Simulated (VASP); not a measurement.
# BN: energy against volume

BN (zinc blende, F-43m, 5.956 Å³/atom and stress up to 0.27 GPa in the relaxed cell, cube axes along x, y and z) under an equal strain ε along all three axes. PBE in VASP (plane waves, PAW), 600 eV, 14×14×14 Γ-centred mesh, Gaussian smearing 0.05 eV; ions are relaxed, or left where forces stay under 0.02 eV/Å, within the symmetry of each cell.

Here V stands for volume and E for E less E0.

| volume (Å³/atom) | E less E0 (meV/atom) | pressure (GPa) |
|---|---|---|
| 5.6062 | 26.92 | 25.02 |
| 5.6924 | 15.04 | 18.13 |
| 5.7796 | 6.68 | 11.63 |
| 5.8676 | 1.71 | 5.50 |
| 5.9565 | 0.00 | -0.27 |
| 6.0463 | 1.44 | -5.71 |
| 6.1370 | 5.87 | -10.82 |
| 6.2286 | 13.19 | -15.62 |
| 6.3211 | 23.27 | -20.14 |
| 6.5088 | ? | ? |

The 9 complete rows are fitted with the third-order Birch-Murnaghan form, a cubic in V^(-2/3), E against V. With u = V^(-2/3) - 0.304, the rows have u = 0.012875, 0.009668, 0.006505, 0.003392, 0.000326, -0.002695, -0.005671, -0.008603, -0.011492. Least squares gives E = 0.014 - 71.70·u + 168938·u² - 81217·u³. Residuals (row less fit): -0.002, 0.002, 0.006, -0.001, -0.009, 0.004, 0.001, 0.004, -0.002; standard error 0.006 (degrees of freedom: 5). Its minimum lies at u = 0.000212, so V0 = (0.304212)^(-3/2) = 5.960. There d²E/du² = 337800 and d³E/du³ = -487300, so B0 = (4/9) × 5.960^(-7/3) × 337800 × 0.160218 = 373 GPa (the last factor turns the table's units into GPa), and B0' = 4 + (2/3) × 0.304212 × (-487300)/337800 = 3.7. B0' rests on the cubic coefficient alone and has a standard error of 0.1 from these residuals.

Problem. Estimate the missing E (V = 6.5088); what did the run itself give?

Solution. u = -0.017143, so E = 0.014 - 71.70 × (-0.017143) + 168938 × (-0.017143)² - 81217 × (-0.017143)³ = 51.300 meV/atom. The calculation gives 51.32 meV/atom, 0.020 meV/atom above the prediction (0.0 % of the range of E in the table). The row lies outside the fitted rows, so this is an extrapolation. The scatter of the fitted rows lies at the last printed digit.

Other structures, which can take over under pressure, weren't tried. The same form fitted to the pressure column gives B0' = 3.7; series where the two differ by over 0.4 aren't shown. Rows are the converged runs of the series near zero and its far end, less any whose ions stayed unrelaxed beside relaxed ones; series whose fitted rows scatter by over a few per cent of the range, as at a crossing or softening among them, aren't shown in this form.
